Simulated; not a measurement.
Starting structure for O on the 1x1 (0001) surface of hcp Ru, one in a 2x1 cell, started at the site 'hollow Ru-Ru-Ru over Ru at depth 2.1 Å'.

```xyz
9
Lattice="5.4428 0.0000 0.0000 -1.3607 2.3568 0.0000 0.0000 0.0000 25.5000" Properties=species:S:1:pos:R:3 pbc="T T T"
Ru     1.3607     0.7856     9.5965
Ru     4.0821     0.7856     9.5965
Ru     0.0000     1.5712    11.6704
Ru     2.7214     1.5712    11.6704
Ru     1.3607     0.7856    13.8296
Ru     4.0821     0.7856    13.8296
Ru     0.0000     1.5712    15.9035
Ru     2.7214     1.5712    15.9035
O      1.3607     0.7856    17.4035
```

The numbers are results of PBE (plane waves to 420 eV, PAW), not measurements.

Slab: 9 atoms, 6.3 Å thick at the start under the adsorbate (thin: gaps and levels are the slab's own); k 6x12x1, smearing 0.1 eV, dipole-corrected; 4 atoms held, the rest relaxed; symmetry of the start imposed; no spin, no spin-orbit, no U, no dispersion correction. Held atoms (counted from 1): 1, 2, 3, 4.

Task: Which atoms move most when this structure relaxes, how far, and what energy is gained?

Result: the energy falls by 0.59 eV. At the end it is bonded to 3 Ru. In PBE it is, or lies within 0.03 eV of, the lowest of the starts that converged. Moves over a fifth of the largest (Å, atoms counted from 1):

```csv
atom,Δx,Δy,Δz
O9,0.06,0.04,-0.23
Ru7,-0.04,-0.02,0.11
Ru8,0.05,0.03,0.03
```

Path of the relaxation:

```tsv
step	E − E_final (eV)	largest force component (eV/Å)
1	0.585	3.317
2	0.045	0.939
3	0.005	0.255
4	0.000	0.068
5	0.000	0.008
```
